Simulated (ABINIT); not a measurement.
A relaxation of the atoms of TiZn (P4mm, 2 atoms in the cell) with ABINIT.

Method of the run: LDA (PW92), PAW (JTH v2.0 LDA PAW) (plane waves; ABINIT 10.0.3).

The input file:

```
# TiZn, JTH v2.0 LDA PAW
pp_dirpath "./"
pseudos "Ti.LDA_PW-JTH.xml, Zn.LDA_PW-JTH.xml"
acell 3.1331210000 3.1331210000 3.1331210000 Angstrom
rprim
         1.0000000000    0.0000000000    0.0000000000
         0.0000000000    1.0000000000    0.0000000000
         0.0000000000    0.0000000000    1.0000000000
natom 2
ntypat 2
znucl 22 30
typat 1 2
xred
         0.5000000000    0.5000000000    0.5478760000
         0.0000000000    0.0000000000    0.0000000000
ecut 30
pawecutdg 60
pawxcdev 0
occopt 7
tsmear 0.00367493
nband 17
kptopt 1
ngkpt 5 5 5
nshiftk 1
shiftk 0 0 0
nstep 60
tolvrs 1.0e-12
ionmov 22
ntime 40
tolmxf 9.72e-05
prtwf 0
prtden 0
enunit 1
```

The program printed (abridged):

```
--- !BeginCycle
solver: {iscf: 17, nstep: 60, nline: 4, wfoptalg: 10, }
tolerances: {tolvrs: 1.00E-12, }
...

     iter   Etot(hartree)      deltaE(h)  residm     nres2
 ETOT  1  -120.43937540249    -1.204E+02 3.718E+01 1.174E+01
 ETOT  2  -123.36691939673    -2.928E+00 2.630E-01 4.512E+01
 ETOT  3  -123.30644248925     6.048E-02 1.854E-01 1.775E+01
 ETOT  4  -123.26882177669     3.762E-02 6.390E-02 4.099E+00
 ETOT  5  -123.26227921670     6.543E-03 3.458E-02 6.186E-01
   [... 14 lines left out ...]
 ETOT 20  -123.26257590652     6.537E-13 1.209E-03 2.658E-12
 ETOT 21  -123.26257590652     2.132E-13 7.800E-04 2.749E-12
 ETOT 22  -123.26257590652    -3.979E-13 8.546E-04 2.165E-12
 ETOT 23  -123.26257590652     6.111E-13 5.317E-04 2.643E-13
 At SCF step   23       nres2   =  2.64E-13 < tolvrs=  1.00E-12 =>converged.

 Cartesian components of stress tensor (hartree/bohr^3)
  sigma(1 1)=  2.41139817E-04  sigma(3 2)=  0.00000000E+00
  sigma(2 2)=  2.41139817E-04  sigma(3 1)=  0.00000000E+00
  sigma(3 3)=  2.59981275E-04  sigma(2 1)=  0.00000000E+00

 ----iterations are completed or convergence reached----

 reduced coordinates (array xred) for    2 atoms
       0.500000000000      0.500000000000      0.524087808218
       0.000000000000      0.000000000000      0.023788191782
 cartesian forces (eV/Angstrom) at end:
    1     -0.00000000000000    -0.00000000000000    -0.00326190407961
    2     -0.00000000000000    -0.00000000000000     0.00326190407961
 frms,max,avg= 1.8832612E-03 3.2619041E-03   0.000E+00  0.000E+00 -1.034E-03 e/A
   [... lines left out ...]
 Fermi (or HOMO) energy (eV) =   9.37243   Average Vxc (eV)= -11.25661
total_energy        : -1.23264438990383E+02
   [... lines left out ...]
...

     1        0.000000000000      0.000000000000     -0.023788191782
     2        0.000000000000      0.000000000000      0.023788191782

-Cartesian components of stress tensor (GPa)         [Pressure= -8.1404E+00 GPa]
- sigma(1 1)=  8.14045711E+00  sigma(3 2)=  0.00000000E+00
- sigma(2 2)=  8.14045711E+00  sigma(3 1)=  0.00000000E+00
- sigma(3 3)=  8.14037592E+00  sigma(2 1)=  0.00000000E+00

 Calculation completed.
```

The run converged. 

Summary of the result:
```
Quantity                                               Result
------------------------------------------------  -----------
Free energy E − TS                                -3354.20 eV
Highest filled level (on the code's own zero)         9.10 eV
Gap on the k-point mesh                               0.53 eV
Pressure                                            -8.14 GPa
Largest force (vector length)                      0.003 eV/Å
Relaxation steps                                            6
```

The gap is no band gap: TiZn is a metal, and the coarse 5×5×5 mesh misses the places where bands cross the Fermi level.

The starting cell comes from a database of computed structures (which also holds hypothetical and non-ambient phases and stackings), without a prior relaxation at this level. Its lattice was rescaled by up to half a per cent. For this run, on top of that: one atom moved by 0.15 angstrom. The relaxation keeps the symmetry of its start, so its end need not be a minimum.

Cost on one core of a shared machine: roughly 4 min.
